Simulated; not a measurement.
**K2Te: pressure series**

Base system: K₂Te in the anti-fluorite structure (space group Fm-3m, No. 225; a = 8.091 Å).

Cell and atoms are relaxed at each pressure.

Method: PBEsol (PAW, no spin-orbit coupling).

| case | gap character | volume per atom | smallest direct gap |
|---|---|---|---|
| base | indirect, K–Γ (20 % along) → Γ | 44.14 Å³ | 2.23 eV |
| pressure −2 GPa | indirect, K–Γ (56 % along) → Γ | 55.88 Å³ | 1.69 eV |
| pressure −1 GPa | indirect, L → Γ | 48.02 Å³ | 2.02 eV |
| pressure 0.3 GPa | indirect, U → Γ | 43.26 Å³ | 2.28 eV |
| pressure 0.7 GPa | indirect, U → Γ | 42.22 Å³ | 2.35 eV |
| pressure 1.5 GPa | indirect, U → Γ | 40.49 Å³ | 2.47 eV |
| pressure 3 GPa | indirect, X → Γ | 38.00 Å³ | 2.66 eV |
| pressure 5 GPa | indirect, X → Γ | 35.55 Å³ | 2.87 eV |
| pressure 7.5 GPa | indirect, X → Γ | 33.34 Å³ | 2.88 eV |
| pressure 10 GPa | direct at X | 31.64 Å³ | – |

With Te present, leaving out spin-orbit coupling can change the band edges. Load acts through the strain it causes; cell and atoms are relaxed under it. Whether these cells are dynamically stable was not tested. No other phases were tried under pressure.
